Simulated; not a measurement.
SiC, pressure series

Take SiC (space group Pnma, No. 62; a = 5.814 Å, b = 3.125 Å, c = 5.189 Å) as the base.

Cell and atoms are relaxed at each pressure.

Computed with Kohn–Sham DFT with the PBEsol functional, run with PAW and 420 eV plane waves, no SOC.

Notes on the quantities. enthalpy: H = E + PV relative to the base's energy.

| case | density | enthalpy | gap character |
|---|---|---|---|
| base | 2.82 g/cm³ | – | indirect, Γ → U |
| P = −2 GPa | 2.79 g/cm³ | -0.15 eV/atom | indirect, Γ → U |
| P = −1 GPa | 2.81 g/cm³ | -0.07 eV/atom | indirect, Γ → U |
| P = 0.3 GPa | 2.83 g/cm³ | +0.02 eV/atom | indirect, Γ → U |
| P = 0.7 GPa | 2.84 g/cm³ | +0.05 eV/atom | indirect, Γ → U |
| P = 1.5 GPa | 2.85 g/cm³ | +0.11 eV/atom | indirect, Γ → U |
| P = 3 GPa | 2.88 g/cm³ | +0.22 eV/atom | indirect, Γ → U |
| P = 5 GPa | 2.93 g/cm³ | +0.36 eV/atom | indirect, Γ → U |
| P = 7.5 GPa | 2.99 g/cm³ | +0.54 eV/atom | indirect, Y–Γ (67 % along) → Y–Γ (11 % along) |
| P = 10 GPa | 3.06 g/cm³ | +0.71 eV/atom | indirect, Y–Γ (67 % along) → Y–Γ (11 % along) |

Each relaxation kept the symmetry of its starting cell; stability was not tested. The base is a generated model structure; SiC need not exist in this form. This is not the ambient-pressure structure of SiC.
